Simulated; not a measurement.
Start of a relaxation of (Si,Sn) alloy cell Sn3Si5 (diamond start), prepared with a machine-learned potential:

```xyz
16
Lattice="-0.1190 5.9603 5.9556 5.8425 -0.0061 5.8428 5.8312 5.8363 0.0052" Properties=species:S:1:pos:R:3 pbc="T T T"
Si    -0.1055     0.1294     0.0773
Sn     2.9414     2.9270    -0.0220
Si     2.8272     0.1325     3.0260
Si     5.8294     2.9331     2.9268
Si     0.0023     2.7383     2.9042
Sn     2.9524     5.9097     2.8728
Sn     2.8816     2.7867     5.8720
Sn     5.8760     5.8932     5.8112
Si     1.4064     1.3912     1.5039
Si     4.5470     4.3908     1.4657
Si     4.4511     1.4040     4.3032
Si     7.2913     4.3823     4.2145
Sn     1.1265     4.4917     4.4659
Si     4.3756     7.4603     4.3887
Sn     4.2726     4.4882     7.6399
Si     7.0686     7.4525     7.5230
```

Computed with PBE (plane waves to 420 eV, PAW). Spin–orbit coupling is left out. Its k-point mesh 4×4×4, Fermi–Dirac width 0.01 eV.

Held fixed: nothing of the cell; free forces relaxed under 0.03 eV/Å.

**Question.** What does it relax into, and how much energy is released?

**Answer.** The energy falls by 0.312 eV, and the end has space group Cm.

```xyz
16
Lattice="-0.0229 5.9322 5.9231 5.8998 -0.0005 5.9008 5.8941 5.9041 0.0052" Properties=species:S:1:pos:R:3 pbc="T T T"
Si    -0.0703     0.0559     0.0733
Sn     2.9548     2.9597    -0.0100
Si     2.8716     0.0559     3.0161
Si     5.9019     2.9732     2.9430
Si     0.0032     2.8042     2.9431
Sn     3.0013     5.9776     2.8934
Sn     2.9457     2.8170     5.8988
Sn     5.9500     5.9748     5.8452
Si     1.4031     1.3979     1.5423
Si     4.5601     4.4391     1.4764
Si     4.4787     1.3979     4.3671
Si     7.3684     4.4387     4.2853
Sn     1.3093     4.4448     4.4446
Si     4.4843     7.4743     4.3620
Sn     4.3992     4.4424     7.5379
Si     7.2629     7.4839     7.4813
```
